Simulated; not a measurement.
## In-slab (1×1) on MoSSe (1×1), started at antiparallel, no shift (MoSSe trigonal-prismatic (1H); facing atoms over hollows or bridges; layers strained to one cell); the local minimum reached from a spacing of 2.9 Å, and another start can end elsewhere

The numbers are results of PBE+D3(BJ) (plane waves to 420 eV, PAW), not measurements. Spin–orbit coupling is left out; the runs are not spin-polarised. Its k-point mesh 15×15×1, Fermi–Dirac width 0.05 eV. A dipole correction is on.

```
Quantity                                                                                                                     Value
----------------------------------------------------------------------------------------------------------------  ----------------
gap between facing atomic planes                                                                                            2.93 Å
step of the vacuum level across the stack (top less bottom)                                                               -1.26 eV
in-plane strain of In-slab against the same thin slab relaxed alone                                                         -2.8 %
interaction energy of the frozen layers                                                                               -40.0 meV/Å²
interaction energy without the D3 term at this geometry                                                                -0.4 meV/Å²
work functions of the lower and upper faces                                                                       4.81 and 3.54 eV
electron and hole barriers of MoSSe, by shifting the isolated sheet's edges rigidly with the potential inside it  0.46 and 1.21 eV
work function of the free In-slab face                                                                                     3.83 eV
electron barrier by the Schottky–Mott rule, from the layers frozen as in the stack                                         0.28 eV
```

```
CELL_PARAMETERS angstrom
      3.21714     0.00000     0.00000
     -1.60857     2.78612     0.00000
      0.00000     0.00000    32.29100
ATOMIC_POSITIONS crystal
  S  0.66667 0.33333 0.27726
  Mo 0.33333 0.66667 0.32476
  Se 0.66667 0.33333 0.37795
  In 0.00000 0.00000 0.46864
  In 0.66667 0.33333 0.55491
  In 0.33333 0.66667 0.63790
  In 0.00000 0.00000 0.72364
```
